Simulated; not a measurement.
Base system: SiO2 in the CdI2 type structure (space group P-3m1, No. 164; a = 2.670 Å, c = 4.509 Å; a hypothetical phase, not in the database extracts checked; layered, stacked along the Cartesian z axis).

It is then changed as follows: the layers are restacked (two layers a cell, second shifted by a/√3 one way, start P-3m1; a/√3 is a third of the long diagonal of a hexagonal layer's cell, and shifts in brackets are in units of the in-plane vectors) and relaxed.

Levels (PAW, earlier PAW set): PBEsol-D3(BJ) (420 eV, no spin-orbit coupling); r2SCAN (500 eV, scalar-relativistic without spin-orbit coupling).

The geometry is relaxed with PBEsol-D3(BJ).

* **PBEsol-D3(BJ) band gap**: 6.32 eV
* **PBEsol-D3(BJ) smallest direct gap**: 6.64 eV
* **PBEsol-D3(BJ) gap character**: indirect, K–Γ (67 % along) → Γ
* **PBEsol-D3(BJ) width of the top valence band**: 1.17 eV

Task: What does r2SCAN give at this geometry for the band gap, smallest direct gap, gap character and width of the top valence band?

Result: The band gap increases by 0.92 eV (6.32 eV → 7.24 eV); the smallest direct gap rises by 0.90 eV (6.64 eV → 7.54 eV); the gap character (in this cell's own zone, which can be folded) remains indirect, K–Γ (67 % along) → Γ; the width of the top valence band is nearly the same (1.17 eV against 1.18 eV).

Single points use the geometry relaxed with PBEsol-D3(BJ). Stability against distortions was not tested.
